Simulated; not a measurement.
```yaml
crystal:
  lattice:
    - [2.91699, 0.00000, 0.00000]
    - [-1.45850, 2.52619, 0.00000]
    - [0.00000, 0.00000, 36.62333]
  atoms:
    - { symbol: Au, position: [0.00000, 0.00000, 0.00015] }
    - { symbol: Au, position: [0.66667, 0.33333, 0.06667] }
    - { symbol: Au, position: [0.33333, 0.66667, 0.13318] }
    - { symbol: Au, position: [0.66667, 0.33333, 0.19996] }
    - { symbol: Au, position: [0.33333, 0.66667, 0.26671] }
    - { symbol: Au, position: [0.66667, 0.33333, 0.33348] }
    - { symbol: Au, position: [0.33333, 0.66667, 0.40000] }
    - { symbol: Au, position: [0.00000, 0.00000, 0.46652] }
    - { symbol: Au, position: [0.33333, 0.66667, 0.53329] }
    - { symbol: Au, position: [0.00000, 0.00000, 0.60004] }
    - { symbol: Au, position: [0.33333, 0.66667, 0.66682] }
    - { symbol: Au, position: [0.00000, 0.00000, 0.73333] }
    - { symbol: Au, position: [0.66667, 0.33333, 0.79985] }
    - { symbol: Au, position: [0.00000, 0.00000, 0.86663] }
    - { symbol: Au, position: [0.66667, 0.33333, 0.93337] }
```

Method: PBE (plane waves to 420 eV, PAW). Spin–orbit coupling is left out. Its k-point mesh 27×27×3, Fermi–Dirac width 0.1 eV.

Question: Which polytype is this, and how does it compare with the cubic form?

Answer: Au 15R (hchhh), stacking ACBCBCBABABACAC, hexagonality 80 %, space group R-3m (a stacking that need not occur in nature); +4 meV/atom against 3C, layer spacing over a = 0.8370 (ideal 0.8165).
